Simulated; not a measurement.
**Response to strain in SiSe2**

Base system: SiSe2 (space group Ibam, No. 72; a = 6.3014 Å, b = 9.3016 Å, c = 5.8556 Å; made of chains). Axes: x, y, z lie along a, b, c of the conventional cell.

Strains are applied to the cell and any free atomic positions relax; under biaxial strain the out-of-plane vector relaxes too.

Calculations: PBEsol (plane waves to 420 eV, PAW, no spin-orbit coupling).

Notes on the quantities. pressure: mean of the normal stresses, compression positive; energy relative to the base: free energy F.

| change | pressure | gap character | energy relative to the base | band gap |
|---|---|---|---|---|
| base | 0.1 kbar | indirect, Σ₀–Γ (11 % along) → X | 0 meV/atom | 1.65 eV |
| biaxial strain −3.32 %, plane normal [001], relaxed out of plane | 4.1 kbar | indirect, Σ₀–Γ (11 % along) → X | +3.1 meV/atom | 1.47 eV |
| biaxial strain −1.99 %, plane normal [001], relaxed out of plane | 2.1 kbar | indirect, Σ₀–Γ (11 % along) → X | +1.0 meV/atom | 1.55 eV |
| isotropic strain −0.97 % | 4.2 kbar | indirect | +1.1 meV/atom | 1.58 eV |
| isotropic strain −0.51 % | 2.1 kbar | indirect, Σ₀–Γ (11 % along) → X | +0.3 meV/atom | (withheld) |
| uniaxial strain ε_yy = −0.96 % | 0.5 kbar | indirect, Σ₀–Γ (11 % along) → X | +0.1 meV/atom | 1.63 eV |

**Question.** Complete the table.

**Answer.** 
- isotropic strain −0.51 %, band gap: 1.61 eV

A biaxial case was relaxed in a doubled cell and then solved in the primitive one. Whether these cells are dynamically stable was not tested. No dispersion term is included in the PBEsol runs.

The program is a quantum-chemistry and plane-wave code.
